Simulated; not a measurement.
Structures of equal composition on the (111) surface of fcc Au: a pseudomorphic layer of Rh in the host's stacking; a pseudomorphic layer of Rh in the other hollow. The slabs share one bottom face, and each structure is named by its start. These are constructed structures in small cells; real faces may alloy, dewet or reconstruct in larger ones, and not all known structures of the face are among them. Au slabs of about 12 Å, not counting the Rh layer, Fermi-Dirac smearing of 0.1 eV. Bottom of the slabs: a bare face, its two planes held. Relaxed from the named starts with such symmetry as they have, on meshes of like density; energies extrapolated to zero smearing; no spin-orbit coupling, no U. Spin-polarised runs, if any, are marked in brackets, and their order is one that fits the cell; the others ran without spin.

Computed with PBE (plane waves to 420 eV, PAW).

Task: Put the candidates in order of energy per 1x1 cell, lowest first, for PBE.

Result: a pseudomorphic layer of Rh in the host's stacking (0.000 eV), a pseudomorphic layer of Rh in the other hollow (0.034 eV)
